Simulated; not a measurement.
Start from CsPbCl$_{3}$ in the cubic perovskite structure (space group Pm-3m, No. 221; a = 5.7356 Å). Axes: x, y, z lie along the cube axes.

All numbers come from plane-wave PAW DFT at the PBE level (unnamed code 420 eV), spin-orbit coupling left out.

Before the change:

* **Band gap**: 2.21 eV

It is then changed as follows: a pure shear with ε_xz = ε_zx = -0.0132, atoms relaxed at fixed cell.

What does the calculation give for the stress and band gap after the change?

The stress (xx, yy, zz, yz, xz, xy; compression positive) amounts to (0.00, 0.00, 0.00, 0.00, 0.14, 0.00) GPa; the band gap falls by 0.05 eV, from 2.21 eV to 2.16 eV.

With Pb present, leaving out spin-orbit coupling can change the band edges. The cells carry an imposed strain or load. No phonon test of stability was made. Many cubic perovskites are stable only at high temperature; tilts and polar distortions were not tested. This is not the structure that CsPbCl3 has at room temperature and ambient pressure.
